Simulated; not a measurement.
**Computed paths: Cl vacancy in RbCl (Fm-3m), charge state +1**

Defect migration in RbCl (Fm-3m): Cl vacancy, charge state +1. These are PBE, PAW (plane waves to 420 eV) values and carry that method's errors.

Settings: 64 host sites, the relaxed PBE lattice, the Γ point alone, smearing 0.01 eV, spin-restricted, no image-charge correction. Static, classical nuclei. The charge state is imposed; whether it is stable for some Fermi level was not computed. Forms of the defect that were not tried may lie lower.

Barriers: single points on a 2×2×2 k-point mesh shifted by half a step at the bands' geometries.

```tsv
Route	Start site over the lowest site run (eV)	Hop (Å)	Forward barrier (eV)	Backward barrier (eV)	Neighbours at the start	Neighbours at the saddle	Saddle order	Forward, on the band's own sampling (eV)
a nearby Cl atom hops onto the vacant site	0.00	4.53	0.60	0.60	2 Rb at 3.30, 2 Rb at 3.37, 2 Rb at 3.41 Å	2 Rb at 3.00, 2 Rb at 3.51 Å	first order	0.58
```

Paths come from nudged elastic bands with a climbing image.
